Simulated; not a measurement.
Relaxation of the outer planes of the (100) surface of rock-salt CaO in its 1x1 cell (cut with top plane Ca + O, bottom plane Ca + O), outermost plane spacing 2.42 Å in the ideal cut.

These are PBE (plane waves to 420 eV, PAW) values and carry that method's errors.

Model: 12-atom slab, Ca6O6, 12.1 Å thick at the start, 8x8x1 mesh, Fermi-Dirac 0.025 eV, dipole correction, all atoms relaxed; symmetry of the start imposed; no spin, no spin-orbit, no U.

| plane | atoms | bulk spacing to the next (Å) | relaxed spacing (Å) | change (%) | rumpling (Å) |
|---|---|---|---|---|---|
| 1 | Ca + O | 2.416 | (withheld) | (withheld) | (withheld) |
| 2 | Ca + O | 2.416 | 2.424 | 0.4 | 0.01 |

Task: Some entries are withheld; supply them.

Result: 
- 1, relaxed spacing (Å): 2.363
- 1, change (%): -2.2
- 1, rumpling (Å): 0.02 (Ca outermost)
